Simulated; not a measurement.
The reference is MgSe in the rock salt structure (space group Fm-3m, No. 225).

```yaml
crystal:
  lattice:
    - [0.00000, 2.73611, 2.73611]
    - [2.73611, 0.00000, 2.73611]
    - [2.73611, 2.73611, 0.00000]
  atoms:
    - { symbol: Se, position: [0.00000, 0.00000, 0.00000] }
    - { symbol: Mg, position: [0.50000, 0.50000, 0.50000] }
```

The other end (x = 1) is CaSe in the rock salt structure (space group Fm-3m, No. 225): 26.12 Å³/atom, gap 2.52 eV.

Computed with r2SCAN, no spin-orbit coupling.

Ca replaces a fraction x of Mg; each row is one arrangement (x, atoms in the cell, starting space group or random), fully relaxed.

One change was made to it. Results:

The mixing energy amounts to +38 meV/atom; the valence-band top at Γ (three highest levels, from the VBM) goes from 0.00, 0.00, 0.00 eV to 0.00, 0.00, -0.21 eV; the mean first-shell distances is Mg–Se 2.824 Å (end compound 2.736 Å), Ca–Se 2.902 Å (end compound 2.967 Å); the band gap rises by 0.02 eV to 2.50 eV.

Task: Name the change that was made.
A) x(Ca) = 0.5, 8 atoms, P4/nmm
B) x(Ca) = 0.75, 8 atoms, Pmmm
C) x(Ca) = 0.75, 8 atoms, Cmmm

Result: A, x(Ca) = 0.5, 8 atoms, P4/nmm. For comparison, the mixing energy in the other runs: x(Ca) = 0.75, 8 atoms, Pmmm gives +29 meV/atom; x(Ca) = 0.75, 8 atoms, Cmmm gives +27 meV/atom.

These are small ordered cells, not random alloys; other orderings at the same x differ. Whether these cells are dynamically stable was not tested.
